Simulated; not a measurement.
A stack in vacuum: WS2 (3×3) on MoTe2 (√7×√7), twisted by 19.1° (MoTe2 trigonal-prismatic (1H); WS2 trigonal-prismatic (1H); layers strained to one cell).

Calculation: PBE+D3(BJ) (plane waves to 420 eV, PAW). No spin–orbit coupling; the runs are not spin-polarised; with elements this heavy it can move edges by tenths of an eV. Its k-point mesh 4×4×1, Fermi–Dirac width 0.01 eV. A dipole correction is on.

Problem. Predict its spacing, binding, gap and band alignment.

Solution. 
| Item | Value |
|---|---|
| gap between facing atomic planes | 3.37 Å |
| step of the vacuum level across the stack (top less bottom) | +0.10 eV |
| in-plane strain of WS2 against the same sheet relaxed alone | -2.2 % |
| interaction energy of the frozen layers | -29.1 meV/Å² |
| interaction energy without the D3 term at this geometry | +6.4 meV/Å² |
| PBE gap over the mesh and listed points off it | 1.09 eV |
| valence and conduction edges under the vacuum level of the lower face | 4.83 and 3.74 eV |
| valence and conduction offsets, upper less lower, from the shift of the potential inside the sheets | -0.67 and 0.00 eV |
| pair of offsets from the separate layers' vacuum levels | -0.77 and -0.09 eV |
